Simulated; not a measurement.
# Pressure series in Mg3Sb2

Consider Mg3Sb2 (space group P-3m1, No. 164; a = 4.567 Å, c = 7.247 Å).

Cell and atoms are relaxed at each pressure.

Calculations: r2SCAN (PAW; 500 eV plane waves; spin-orbit coupling left out).

Computed cases, in order: pressure −2 GPa; pressure −1 GPa; 0 GPa (base); pressure 1.8 GPa; pressure 4.2 GPa; pressure 9 GPa; pressure 18 GPa; pressure 30 GPa; pressure 45 GPa; pressure 60 GPa.

Question: Between which two neighbouring cases does the band gap open or close?

Answer: Between pressure 18 GPa (0.09 eV) and pressure 30 GPa (zero). The whole series: pressure −2 GPa: 0.62 eV; pressure −1 GPa: 0.63 eV; 0 GPa (base): 0.61 eV; pressure 1.8 GPa: 0.55 eV; pressure 4.2 GPa: 0.48 eV; pressure 9 GPa: 0.34 eV; pressure 18 GPa: 0.09 eV; pressure 30 GPa: zero; pressure 45 GPa: zero; pressure 60 GPa: zero.

Spin-orbit coupling, missing from the scalar runs, can matter with Sb. Load acts through the strain it causes; cell and atoms are relaxed under it. Stability against distortions was not tested. Competing high-pressure phases were not computed. The final runs are not spin-polarised. The zero or small gap of Mg3Sb2 under pressure 18 GPa, Mg3Sb2 under pressure 30 GPa, Mg3Sb2 under pressure 45 GPa and Mg3Sb2 under pressure 60 GPa can change with the level of theory.
